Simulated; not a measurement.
Consider BN in the h-BN type structure (space group P6_3/mmc, No. 194; layered, stacked along the Cartesian z axis).

```
CELL_PARAMETERS angstrom
      2.50580     0.00000     0.00000
     -1.25290     2.17009     0.00000
      0.00000     0.00000     6.61621
ATOMIC_POSITIONS crystal
  B  0.33333 0.66667 0.25000
  B  0.66667 0.33333 0.75000
  N  0.33333 0.66667 0.75000
  N  0.66667 0.33333 0.25000
```

Cartesian axes are those of the cell as printed.

Computed with PBE-D3(BJ) (PAW, without spin-orbit coupling), earlier PAW set.

Before the change:

| Quantity | Result |
|---|---|
| Band gap | 4.24 eV |
| Gap character | indirect, k = (0.267, 1/3, 0) in the run's primitive reciprocal basis → M |

The change: tensile biaxial strain of 2.40 % in the plane normal to [001], as in epitaxy on a mismatched substrate; the out-of-plane cell vector and the atoms relax.

**Question.** How does this affect the ratio −ε⊥/ε∥, band gap, in-plane stress and gap character?

**Answer.** The ratio −ε⊥/ε∥ amounts to -0.09; the band gap falls by 0.13 eV to 4.11 eV; the mean in-plane stress (compression positive) comes out as -23.0 GPa; the gap character doesn't change: it stays indirect, from the same k-point near K, (0.267, 1/3, 0) in the reciprocal basis of the cell as printed, to M.

Whether these cells are dynamically stable was not tested.
